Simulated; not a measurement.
H interstitial in 4H silicon carbide: one set of geometries, relaxed with PBE, evaluated (PAW, plane waves to 420 eV, 500 eV under r2SCAN) with PBE, r2SCAN.

Details: 96-site cell; 2×2×2 shifted k-points; start: void with 3C3Si nearest; charged states image-corrected; energies good to tenths of an eV; flagged in the runs: a host whose relaxation on this sampling wasn't shown to rest.

```
quantity                                                     PBE  r2SCAN
----------------------------------------------------------  ----  ------
host gap (eV)                                               2.23    2.59
ε(+1/0) above the VBM (eV), not thermodynamic               1.68    1.87
ε(0/−1) above the VBM (eV), not thermodynamic               0.74    0.85
neutral formation energy against H2 molecule in a box (eV)  2.80    2.94
largest moment on one atom at charge 0 (μB)                 0.37    0.41
```

PBE narrows the gap by 0.36 eV against r2SCAN and puts the levels 0.15 eV lower above the valence-band maximum on average. With both, ε(+1/0) lies above ε(0/−1), so the neutral state is never the most stable one.

The program is a quantum-chemistry and plane-wave code.
